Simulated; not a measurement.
One structure in several materials: (11-20) film, 3 layers, bare. Model cells with vacuum, each cut from its own PBE crystal and relaxed in the symmetry of the start; in-plane lattice held, smallest surface cell. Spin was allowed only where a name says so.

Candidates: GaN (wurtzite); ZnO (wurtzite); ZnS (wurtzite, the less common polytype); CdSe (wurtzite). No spin-orbit coupling.

Problem. Rank these by gap (lowest first), as PBE gives it.

Solution. GaN (wurtzite) (1.2 eV), ZnO (wurtzite) (1.6 eV), CdSe (wurtzite) (1.7 eV), ZnS (wurtzite, the less common polytype) (2.7 eV)
